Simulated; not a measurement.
The parent structure is AgI in the rock salt structure (space group Fm-3m, No. 225; a = 6.031 Å; a model cell, its experimental status unchecked).

Levels (PAW): PBE-D3(BJ) (420 eV, no spin-orbit coupling); HSE06 (420 eV, spin-orbit coupling left out).

Its gap is 0.55 eV with PBE-D3(BJ) and 1.68 eV with HSE06.

Now apply this change: a hydrostatic pressure of 5 GPa.

With PBE-D3(BJ) the gap becomes 0.29 eV.

Task: If the HSE06 correction stayed the same, what would the HSE06 gap be, and what does the HSE06 run give?

Result: A rigid correction of +1.13 eV gives 1.42 eV. The HSE06 run gives 1.37 eV, so the correction itself changes by -0.05 eV.

Single points use the geometry relaxed with PBE-D3(BJ). The hybrid gap comes from the SCF mesh plus the semilocal run's edge points and a few special points and is an upper bound. With I present, leaving out spin-orbit coupling can change the band edges. Load acts through the strain it causes; cell and atoms are relaxed under it. Whether these cells are dynamically stable was not tested. No other phases were tried under pressure. The base started in Pnma and relaxed to Fm-3m at this level. This is not the structure that AgI has at room temperature and ambient pressure. The zero or small gap of AgI under pressure 5 GPa can change with the level of theory.
